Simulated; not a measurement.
```xyz
32
Lattice="3.8820 0.0000 0.0000 0.0000 6.3958 0.0000 0.0000 0.0000 25.8484" Properties=species:S:1:pos:R:3 pbc="T T T"
Ga     0.0000    -0.0839    -0.1606
P      0.0000     2.2943    -0.0459
Ga     1.9410     3.0754     1.0555
P      1.9410     5.4687     0.9442
Ga     1.9410    -0.1089     3.2012
P      1.9410     2.2788     3.2889
Ga     0.0000     3.0879     4.3909
P      0.0000     5.4795     4.3293
Ga     0.0000    -0.1074     6.5751
P      0.0000     2.2843     6.6274
Ga     1.9410     3.0909     7.7424
P      1.9410     5.4829     7.6976
Ga     1.9410    -0.1070     9.9383
P      1.9410     2.2850     9.9831
Ga     0.0000     3.0905    11.1057
P      0.0000     5.4822    11.0533
Ga     0.0000    -0.1100    13.2899
P      0.0000     2.2816    13.3515
Ga     1.9410     3.0890    14.4796
P      1.9410     5.4767    14.3919
Ga     1.9410    -0.1225    16.6253
P      1.9410     2.2709    16.7366
Ga     0.0000     3.1140    17.8414
P      0.0000     5.4922    17.7267
Cd     0.0000     0.3266    19.9589
O      0.0000     2.6738    19.7137
Cd     1.9410     3.6553    20.6142
O      1.9410     5.9234    20.9021
Cd     1.9410     0.4574    22.9149
O      1.9410     2.7255    22.6270
Cd     0.0000     3.5245    23.5702
O      0.0000     5.8716    23.8154
```

Method: PBE (plane waves to 420 eV, PAW). Scalar-relativistic, without spin–orbit coupling; PBE gaps are too small against experiment. Its k-point mesh 8×5×1, Fermi–Dirac width 0.01 eV.

Question: This cell holds two materials in layers. Name them, and give its gap.

Answer: A (10-10) superlattice of 6 layers of GaP and 2 of CdO (both in the wurtzite type), in-plane lattice that of GaP; the cell holds Ga12P12Cd4O4 (GaP and CdO held in this type, which need not be the stable form).
The strain of bulk CdO held on this lattice, in plane and along the normal is +5.78 and +10.34 %, then -9.83 % and the PBE gap of the superlattice over the mesh and listed points off it comes out as 0.20 eV.
